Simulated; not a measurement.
AlN (Cmc2_1): band-edge transport data

Here is the system:

```
AlN
1.0
    3.03079     0.00000     0.00000
   -1.51539     2.71756     0.00000
    0.00000     0.00000     5.01013
Al N
2 2
Direct
  0.33440   0.66881   0.99787
  0.66560   0.33119   0.49787
  0.33661   0.67322   0.37713
  0.66339   0.32678   0.87713
```

Calculation: PBE with spin-orbit coupling, rigid bands (plane waves, PAW). Condition of this run: uniaxial stress along a of 9 GPa (compression positive) (the target of the relaxation). Cell: cell and atoms relaxed with PBEsol, then loaded as said.

```yaml
band_gap: 4.32 eV
electron conductivity mass (300 K, dilute): 0.33 (x), 0.31 (y), 0.30 (z) mₑ
hole conductivity mass (300 K, dilute): 0.80 (x), 6.5 (y), 2.3 (z) mₑ
effective density of states N_c (300 K): 4.3e18 cm⁻³
effective density of states N_v (300 K): 1.4e20 cm⁻³
density_of_states_mass_electrons: 0.31 mₑ
density_of_states_mass_holes: 3.2 mₑ
Seebeck coefficient, n-type 1e19 cm⁻³, 300 K: -159 μV/K
Seebeck coefficient, p-type 1e19 cm⁻³, 300 K: 468 μV/K
best p-type power factor at 300 K for τ = 10 fs (best axis; densities from 1e16 to 1e21 cm⁻³ tried, whether or not they can be reached): 21 μW/(cm·K²) at 3e20 cm⁻³
```

Rigid bands; masses and Seebeck coefficients take one relaxation time τ for all states and one kind of carrier; polarons and phonon drag are left out. Geometry: cell and atoms relaxed with PBEsol.
